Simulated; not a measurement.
TeO2 (P2₁2₁2₁, No. 19), treated with HSE06 (plane waves, PAW).

Numerical settings: plane-wave cutoff 460 eV, 6×6×4 k mesh (along the axes of the cell as run), Fermi–Dirac smearing 0.01 eV, scalar-relativistic PAW data made under PBE.

Cell (relaxed at this level):

```
O2Te
1.0
    4.48599     0.00000     0.00000
    0.00000     4.93753     0.00000
    0.00000     0.00000     8.91170
Te O
4 8
Direct
  0.10723   0.95739   0.10381
  0.60723   0.54261   0.89619
  0.89277   0.45739   0.39619
  0.39277   0.04261   0.60381
  0.15906   0.73856   0.27012
  0.65906   0.76144   0.72988
  0.84094   0.23856   0.22988
  0.34094   0.26144   0.77012
  0.72154   0.85530   0.04021
  0.22154   0.64470   0.95979
  0.27846   0.35530   0.45979
  0.77846   0.14470   0.54021
```

Give the computed band gap, smallest direct gap on the k points sampled and Γ–Γ gap.


* **band gap**: 4.25 eV
* **smallest direct gap on the k points sampled**: 4.62 eV
* **Γ–Γ gap**: 5.02 eV

Note: the volume lies 9 % above that of the published cell.

Spin–orbit coupling is not included.

Computed values are for the static lattice.

The result took around 2.4 core-hours (rough).
